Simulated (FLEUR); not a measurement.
A working FLEUR input for a sheet of TaS2 (3 atoms in the cell) (DFT, PBE, all-electron FLAPW (FLEUR, film geometry), scalar-relativistic valence):

```xml
# input of inpgen
TaS2 FLAPW
&input film=t /
6.7644276426 -0.0000004519 0.0000000000
-3.3822134299 5.8581664066 0.0000000000
0.0000000000 0.0000000000 14.5185880010 11.5185880010
1.0
1.0 1.0 1.0

3
73 0.0000000000 0.0000000000 0.0000000000
16 0.3333333333 0.6666666667 2.7592940005
16 0.6666666667 0.3333333333 -2.7592940005

&comp jspins=1 /
&kpt div1=9 div2=9 div3=1 /
&end /
# inp.xml
<?xml version="1.0" encoding="UTF-8" standalone="no"?>
<fleurInput fleurInputVersion="0.39">
   <comment>
      TaS2 FLAPW                                                                                          
   </comment>
   <calculationSetup>
      <cutoffs Kmax="3.8" Gmax="15.2" GmaxXC="15.2" numbands="0"/>
      <scfLoop itmax="60" minDistance="0.00001" maxIterBroyd="15" imix="Anderson" alpha="0.05" precondParam="0.8" spinf="2.0"/>
      <coreElectrons ctail="T" frcor="F" kcrel="0" coretail_lmax="0"/>
      <xcFunctional name="pbe" relativisticCorrections="F"/>
      <magnetism jspins="1"/>
      <soc l_soc="F" theta="0.0" phi="0.0" spav="F"/>
      <expertModes spex="0" secvar="F"/>
      <geometryOptimization l_f="T" forcealpha="1.0" forcemix="BFGS" epsdisp="0.00001" epsforce="0.00001"/>
      <ldaU l_linMix="F" mixParam="0.05" spinf="1.0"/>
   </calculationSetup>
   <cell>
      <bzIntegration valenceElectrons="39.0" mode="hist" fermiSmearingEnergy="0.00183747">
         <kPointListSelection listName="default-1"/>
         <!-- k-points included here -->
         <xi:include xmlns:xi="http://www.w3.org/2001/XInclude" href="kpts.xml"> </xi:include>
      </bzIntegration>
      <!-- symmetry operations included here -->
      <xi:include xmlns:xi="http://www.w3.org/2001/XInclude" href="sym.xml"> </xi:include>
      <filmLattice scale="1.0" dVac="10.3000" dTilda="12.8000">
         <bravaisMatrixFilm>
            <row-1>    6.7644276426000003    -0.0000004519000000</row-1>
            <row-2>   -3.3822134299000002     5.8581664065999997</row-2>
         </bravaisMatrixFilm>
         <vacuumEnergyParameters vacuum="1" spinUp="-.25" spinDown="-.25"/>
      </filmLattice>
   </cell>
   <atomSpecies>
      <species name="Tantalum (Ta)" element="Ta" atomicNumber="73">
         <mtSphere radius="2.58" gridPoints="909" logIncrement="0.015"/>
         <atomicCutoffs lmax="10" lnonsphr="8"/>
         <electronConfig flipSpins="F">
            <coreConfig>(1s1/2) (2s1/2) (2p1/2) (2p3/2) (3s1/2) (3p1/2) (3p3/2) (4s1/2) (3d3/2) (3d5/2) (4p1/2) (4p3/2) (4d3/2) (4d5/2)</coreConfig>
            <valenceConfig>(5s1/2) (5p1/2) (5p3/2) (6s1/2) (4f5/2) (4f7/2) (5d3/2) (5d5/2)</valenceConfig>
            <stateOccupation state="(5d3/2)" spinUp="0.6" spinDown="0.6"/>
            <stateOccupation state="(5d5/2)" spinUp="0.9" spinDown="0.9"/>
         </electronConfig>
         <energyParameters s="6" p="6" d="5" f="5"/>
         <lo type="SCLO" l="0" n="5" eDeriv="0"/>
         <lo type="SCLO" l="1" n="5" eDeriv="0"/>
         <lo type="SCLO" l="3" n="4" eDeriv="0"/>
      </species>
      <species name="Sulfur (S)" element="S" atomicNumber="16">
         <mtSphere radius="1.68" gridPoints="593" logIncrement="0.019"/>
         <atomicCutoffs lmax="6" lnonsphr="4"/>
         <electronConfig flipSpins="F">
            <coreConfig>(1s1/2) (2s1/2) (2p1/2) (2p3/2)</coreConfig>
            <valenceConfig>(3s1/2) (3p1/2) (3p3/2)</valenceConfig>
            <stateOccupation state="(3p1/2)" spinUp="0.6666666666667" spinDown="0.6666666666667"/>
            <stateOccupation state="(3p3/2)" spinUp="1.3333333333333" spinDown="1.3333333333333"/>
         </electronConfig>
         <energyParameters s="3" p="3" d="3" f="4"/>
      </species>
   </atomSpecies>
   <atomGroups>
      <atomGroup species="Tantalum (Ta)">
         <filmPos label="                   1">.0000000000 .0000000000 .0000000000</filmPos>
         <force calculate="T" relaxXYZ="TTT"/>
      </atomGroup>
      <atomGroup species="Sulfur (S)">
         <filmPos label="                   2">1.000/3.000 -1.000/3.000 2.7592940005</filmPos>
         <filmPos label="                   3">-1.000/3.000 1.000/3.000 -2.7592940005</filmPos>
         <force calculate="T" relaxXYZ="TTT"/>
      </atomGroup>
   </atomGroups>
   <output dos="F" band="F" slice="F">
      <checks vchk="F" cdinf="F"/>
      <bandDOS minEnergy="-.5*Htr" maxEnergy="0.5*Htr" sigma="0.015" storeEVData="T"/>
      <vacuumDOS vacdos="F" integ="F" star="F" nstars="0" locx1="0.0" locy1="0.0" locx2="0.0" locy2="0.0" nstm="0" tworkf="0.0"/>
      <unfoldingBand unfoldBand="F" supercellX="1" supercellY="1" supercellZ="1"/>
      <plotting iplot="0" polar="F">
         <plot TwoD="T" vec1="  1.0  0.0  0.0" vec2="  0.0  1.0  0.0" vec3="  0.0  0.0  1.0" zero="  0.0  0.0 -0.5" file="plot"/>
      </plotting>
      <chargeDensitySlicing numkpt="0" minEigenval="0.0" maxEigenval="0.0" nnne="0" pallst="F"/>
      <specialOutput eonly="F"/>
      <magneticCircularDichroism mcd="F" energyLo="-10.0" energyUp="0.0"/>
   </output>
  <!-- We include the file relax.xml here to enable relaxations (see documentation) -->
  <xi:include xmlns:xi="http://www.w3.org/2001/XInclude" href="relax.xml"> <xi:fallback/> </xi:include>
</fleurInput>
```

The run converged in 37 iterations: free energy E − TS -446936.5751 eV; Fermi level (on the code's own zero) -5.24 eV; largest force (vector length) 0.199 eV/Å. Each of these slips is then made, one at a time:

(1)
```diff
-         <atomicCutoffs lmax="10" lnonsphr="8"/>
+         <atomicCutoffs lmax="2" lnonsphr="2"/>
-         <atomicCutoffs lmax="6" lnonsphr="4"/>
+         <atomicCutoffs lmax="2" lnonsphr="2"/>
```

(2)
```diff
-         <energyParameters s="6" p="6" d="5" f="5"/>
+         <energyParameters s="6" p="7" d="5" f="5"/>
-         <energyParameters s="3" p="3" d="3" f="4"/>
+         <energyParameters s="3" p="4" d="3" f="4"/>
```

Problem. How does each altered input end?

Solution. 
(1) Too low an angular cutoff in the spheres. The program stopped with an error.
```
Error message: not enough lin. indep. clo-vectors
Error occurred in subroutine: vec_for_lo
Error from PE:0/1
```

(2) An energy parameter on the wrong branch. The run converged in 32 iterations without an error; against the sound input the free energy drops by 2.5 meV/atom and the largest force hardly changes (0.199 to 0.194 eV/Å).

The starting cell was generated: these elements placed on a structure prototype, without a prior relaxation; it need not be a known phase or ordering of this composition. Its lattice was rescaled in the plane by a random factor within 2.5 % of one. Spin-orbit coupling is off. Spin polarisation is off; with an odd number of electrons in the cell that forces a metal, and a magnetic state may lie lower. Values depend on the basis (sphere radii, cutoffs, local orbitals), which need not be converged.

Left out of this page: 5 runs of the series outside the window shown, repeating another row's setting, or not comparable.
